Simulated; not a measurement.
Predicting one run from its neighbours: the energy of slabs against their depth, a (001) slab of Be (cut from a parent of space group no. 194; 8 atoms in the cell)

```
CELL_PARAMETERS angstrom
      2.27855     0.00000     0.00000
     -1.13928     1.97328     0.00000
      0.00000     0.00000    26.46732
ATOMIC_POSITIONS crystal
  Be 0.66667 0.33333 0.26448
  Be 0.33333 0.66667 0.33177
  Be 0.66667 0.33333 0.39906
  Be 0.33333 0.66667 0.46635
  Be 0.66667 0.33333 0.53365
  Be 0.33333 0.66667 0.60094
  Be 0.66667 0.33333 0.66823
  Be 0.33333 0.66667 0.73552
```
(The smallest cell of the table.)

Method of the run: PBE (plane waves, PAW).

Base settings: basis.ecutwfc = 30.9 Ry; kpoints.mp_grid.grid = 15 15 1; hamiltonian.xc = pbe; hamiltonian.pseudopotentials = {kind: paw} (the program's default PAW files); scf.occupations.method = fermi_dirac; scf.occupations.width = 0.0073 Ry.

The starting cell has typed, rounded lattice constants, without a prior relaxation at this level. The slab is cut from that crystal, and its faces are unrelaxed. Its lattice was rescaled by up to half a per cent.

Deep slabs follow E = 2Aγ + N·e, so a straight line through E against N gives the surface energy without a separate bulk run; a round N·e is taken off to keep the numbers short. The area A is 4.496 Å².

| atoms N | E − N·(-92.703 eV) (eV) |
|---|---|
| 8 | 0.4982 |
| 10 | 0.3724 |
| 12 | ? |
| 14 | 0.1237 |
| 16 | -0.0016 |

**Question.** Fit the line to the 4 rows given and predict the withheld one.

**Answer.** Means: x̄ = 12.000, ȳ = 0.24818. Σ(x − x̄)(y − ȳ) = -2.497 and Σ(x − x̄)² = 40.00, so b = -0.06241 and a = ȳ − b·x̄ = 0.99710; γ = a/2A = 1.777 J/m² (unrelaxed) and e = -92.7654 eV per atom. The largest residual of the fitted rows is 0.00060. At x = 12 the line gives 0.2482 eV. The run gave 0.2487 eV, a miss of 0.0005 eV. The table is a window of a longer ladder. The rows were chosen because the form fits them, the withheld one included, so this shows the method and is no test of the form.

Left out of this page: 2 runs of the series outside the window shown, repeating another row's setting, or not comparable.

Keys are those of the program.
